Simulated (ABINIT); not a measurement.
# σxx against uniaxial strain in rock-salt SrTe (space group 225): C11 (ABINIT, PBE)

```yaml
crystal:
  lattice:
    - [0.00000, 3.35866, 3.35866]
    - [3.30828, 0.00000, 3.35866]
    - [3.30828, 3.35866, 0.00000]
  atoms:
    - { symbol: Sr, position: [0.00000, 0.00000, 0.00000] }
    - { symbol: Te, position: [0.50000, 0.50000, 0.50000] }
```

Method: PBE, norm-conserving pseudopotentials (PseudoDojo nc-sr-05 PBE standard) (plane waves; ABINIT). Settings: pseudos = [Sr.upf, Te.upf]; ecut = 1442 eV; occopt = 3; tsmear = 0.01 eV; ngkpt = 10 10 10; nshiftk = 1; shiftk = 0 0 0; potentials = PseudoDojo nc-sr-05 PBE standard; nband = 18; kptopt = 1; nstep = 50; tolvrs = 1e-10. The cell above is the first row's. The rows stretch one cube axis (x) by the strain ε and hold the other two. Stress is positive in tension. In all rows fractional positions and the k mesh are held.

| ε (%) | σxx (GPa) |
|---|---|
| -1.5 | ? |
| -1.0 | -0.79 |
| -0.5 | -0.38 |
| 0.0 | 0.01 |
| 0.5 | 0.37 |
| 1.0 | 0.71 |
| 1.5 | 1.03 |
| 2.0 | 1.33 |

Taking a parabola for σxx over the 7 complete rows: Least squares gives σxx = 0.006 + 0.7505·ε - 0.0448·ε². Residuals (row less fit): -0.001, 0.000, 0.004, 0.000, -0.002, -0.001, 0.002; standard error 0.003 (degrees of freedom: 4). The slope at ε = 0, 0.7505 GPa per cent, gives C11 ≈ 100 × 0.7505 = 75 GPa, for the static lattice.

### Question
Predict the withheld σxx at ε = -1.5 from the fit, and compare with the calculation.

### Answer
σxx = 0.006 + 0.7505 × (-1.5) - 0.0448 × (-1.5)² = -1.221 GPa. The calculation gives -1.23 GPa, 0.009 GPa below the prediction (0.4 % of the range of σxx in the table). The row lies outside the fitted rows, so this is an extrapolation.

Carrying the step between the two nearest rows on in a straight line would have given -1.20, off by 0.03; series whose last step already gives the withheld value aren't shown. The reference cell has the volume at which an earlier scan in this program and functional put its minimum by a fit. The runs keep the symmetry of the cell, so they don't test it for distortions. The unstrained cell stands at a pressure of -0.01 GPa, and the constants belong to that pressure. By symmetry this strain leaves no force on the atoms; the largest in the rows is 0.000 eV/Å. The PBE file for Te was generated anew from PseudoDojo's inputs, some of which were changed. Spin-orbit coupling is off. Cutoffs and mesh are single choices, not tested for convergence of this quantity. Series with a scatter that would blur these digits, or in which a gap closes, are not shown. Strain series were run only where this level's volume lies within 10 % of a first guess from the measured size.
